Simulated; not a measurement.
A geometry from early in the relaxation of the (001) surface of TiAl3 in its 1x1 cell (cut with top plane 2 Al, bottom plane 2 Al).

```xyz
10
Lattice="3.8462 0.0000 0.0000 0.0000 3.8462 0.0000 0.0000 0.0000 28.0000" Properties=species:S:1:pos:R:3 pbc="T T T"
Al     1.9231     0.0000     9.8655
Al     0.0000     1.9231     9.8655
Al     0.0000     0.0000    11.9124
Ti     1.9231     1.9231    11.8257
Al     0.0000     1.9231    14.0000
Al     1.9231     0.0000    14.0000
Al     1.9231     1.9231    16.0876
Ti     0.0000     0.0000    16.1743
Al     1.9231     0.0000    18.1345
Al     0.0000     1.9231    18.1345
```

Slab: 10 atoms, Al8Ti2, 8.6 Å thick at the start (thin: gaps and levels are the slab's own); k 8x8x1, smearing 0.1 eV, dipole-corrected; one frame; start symmetry kept, larger cells not searched; no spin, no spin-orbit, no U.

Task: Which of the free atoms feel forces over three tenths of the largest in PBE, and what are they?

Result: 

```
atom  Fx (eV/Å)    Fy     Fz
----  ---------  ----  -----
Ti4        0.00  0.00   0.46
Ti8        0.00  0.00  -0.45
Al1        0.00  0.00  -0.29
Al2        0.00  0.00  -0.29
Al9        0.00  0.00   0.29
Al10       0.00  0.00   0.29
```
